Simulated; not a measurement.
A junction of BaS and NaI (rock salt type) with the (001) plane, the lattice of BaS, plain interfaces has a valence offset of -0.21 eV and a conduction offset of +1.29 eV (NaI less BaS; cell of 6/6 layers).

Plane-wave PAW runs of the program at 420 eV without spin–orbit coupling: superlattices relaxed at PBE give the line-up of the potential, and HSE06 the edges of the strained bulks, on coarser meshes and at the points of PBE's edges. Conduction edges are the lowest valleys, and lattices are PBE's, which mostly lie over measured ones. Materials are held in the type named, stable or not, and perovskites are cubic and untilted by symmetry.

The pair is picked from cases where an offset moves by 0.05 eV or more; larger jumps than 0.2 eV per 1 % of strain, or 0.6 eV, are left out as doubtful line-ups.

### Question
How do they change on going to the (110) plane (cell of 7/7 layers)?

### Answer
The valence offset moves by -0.08 eV to -0.29 eV, and the conduction offset moves by -0.14 eV to +1.15 eV.
